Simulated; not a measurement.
**Element substitutions in NbSi2**

Take NbSi2 (space group P6_222, No. 180; a = 4.810 Å, c = 6.618 Å) as the base.

Each row replaces one element on all its sites; cell and atoms are relaxed.

Calculations: PBE/PAW, no spin-orbit coupling.

```json
[
 {"change": "base", "c/a ratio": "1.376", "shortest interatomic distance": "2.575 Å", "density": "5.60 g/cm³"},
 {"change": "Si → Ag", "c/a ratio": "1.514", "shortest interatomic distance": "2.818 Å", "density": "9.49 g/cm³"},
 {"change": "Nb → Ta", "c/a ratio": "1.375", "shortest interatomic distance": "(withheld)", "density": "(withheld)"},
 {"change": "Nb → Tl", "c/a ratio": "0.963", "shortest interatomic distance": "2.425 Å", "density": "5.73 g/cm³"}
]
```

**Question.** Complete the table.

**Answer.** 
- Nb → Ta, shortest interatomic distance: 2.568 Å
- Nb → Ta, density: 8.95 g/cm³

No phonon test of stability was made. As relaxed here, NbAg2 and TlSi2 are hypothetical phases, not in the database extracts checked. The final runs are not spin-polarised. An odd electron count without spin: NbAg2, NbSi2, TaSi2 and TlSi2. TlSi2 changed shape or symmetry markedly on relaxing and may have left the parent's structure type. NbAg2 has a high density of states at the Fermi level and may be magnetic at this level.
